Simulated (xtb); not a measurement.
xtb 6.7.1, GFN1-xTB: Ta(NMe2)2(Me)3 (C[N](C)[Ta]([CH3])([CH3])([CH3])[N](C)C), 31 atoms. The geometry is a generated start, not checked to be a minimum at this level.

```json
{
  "run_flags": "--grad",
  "method": "GFN1-xTB",
  "--acc": "1 (default)",
  "--etemp (K)": "300 (default)",
  "basis_functions": "88",
  "valence_electrons": "64"
}
```

Charge 0 and multiplicity 1 are set for this test and not shown to be the ground state.

One run each on 1 thread. Values of broydamp tried: 0.02, 0.05, 0.1, 0.2, 0.4 (default), 0.6, 0.8, 1.

### Question
Predict the course of the SCC iterations along this series.

### Answer
Fewest SCC iterations, within one of each other: 0.4 (default) with 11, 0.6 with 12. The count rises to 22 at 0.02. All converge to one solution.

```
broydamp       SCC iterations            end
-------------  --------------  -------------
0.02                       22  same solution
0.05                       19  same solution
0.1                        17  same solution
0.2                        13  same solution
0.4 (default)              11  same solution
0.6                        12  same solution
0.8                        14  same solution
1                          16  same solution
```
